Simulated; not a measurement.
Functionals compared on the (10-11) surface of MgB2 in its 1x1 cell (cut with top plane B, bottom plane B), outermost plane spacing 0.35 Å in the ideal cut, in the program (plane waves, PAW). The structure was relaxed with PBE; the other rows are single points on it, each with its references at the same level. Cutoff 420 eV (500 eV for r2SCAN).

Model: 18-atom slab, B12Mg6, 11.3 Å thick at the start, 13x9x1 mesh, Fermi-Dirac 0.1 eV, dipole correction, all atoms relaxed; held to the part of the start's symmetry that mesh and held atoms allow; no spin, no spin-orbit, no U. These notes are the PBE run's.

| functional | surface energy (J/m²) | work function of the top face (eV) | rough cost of the single point |
|---|---|---|---|
| PBE | 1.78 | 3.60 | – |
| LDA | … | … | very roughly 2.1 core-minutes |
| PBEsol | 1.97 | 3.68 | very roughly 2.1 core-minutes |
| RPBE | 1.63 | 3.48 | around 2.0 core-minutes (rough) |
| r2SCAN | 1.89 | 3.56 | very roughly 4 core-minutes |

Problem. What belongs in the gaps?

Solution. 
- LDA, surface energy (J/m²): 2.06
- LDA, work function of the top face (eV): 3.86

The program is a code for electronic structure.
